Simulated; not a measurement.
# LaScO3 (Pnma, No. 62)

Method: r²SCAN+rVV10 (PAW).

Settings: plane-wave cutoff 560 eV, 6×4×6 k mesh (along the axes of the cell as run), Fermi–Dirac smearing 0.01 eV, scalar-relativistic PAW data made under PBE.

Cell: relaxed at this level.

```yaml
band_gap: 4.51 eV
```

Spin–orbit coupling is not included.

Computed values are for the static lattice.

Computing time: roughly 8 core-minutes.
